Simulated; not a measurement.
Defect migration in bcc Li: Li vacancy, neutral cell. The step: one Li atom jumps into the vacancy from a nearby Li site; the atom moves 2.60 Å along (-0.44, -0.44, -0.44) of the unit cell; the moving atom starts with neighbours 3 Li at 3.00, 3 Li at 3.01, Li at 3.08, 3 Li at 3.23, 2 Li at 3.54, Li at 3.55 Å and ends with 3 Li at 2.99, 3 Li at 3.01, Li at 3.09, 2 Li at 3.22, Li at 3.23, Li at 3.54, Li at 3.55, Li at 3.56 Å. DFT values are from the program (plane-wave PAW, 420 eV unless said) in a cell of 54 host sites, spin-restricted, static, with no finite-size correction. Forms of the defect that were not tried may lie lower. For the PBE band: the saddle point's order was not checked, and it lies on a symmetry element of the cell, where a band can be held.

| Level | Forward barrier (eV) | Cost of the band or of the saddle's single point |
|---|---|---|
| CHGNet universal potential (has no charge state), its own band | 0.10 | - |
| PBE, a 3×3×3 k-point mesh shifted by half a step, band relaxed | 0.06 | roughly 80 core-minutes |
| PBE, a 5×5×5 k-point mesh shifted by half a step, same geometries | 0.06 | around 22 core-minutes (rough) |
| r2SCAN at 500 eV, a 3×3×3 k-point mesh shifted by half a step, same geometries | ___ | around 9 core-minutes (rough) |

Task: Complete the blanks.

Result: 
- r2SCAN at 500 eV, a 3×3×3 k-point mesh shifted by half a step, same geometries, Forward barrier (eV): 0.05

The program is a code for electronic structure.
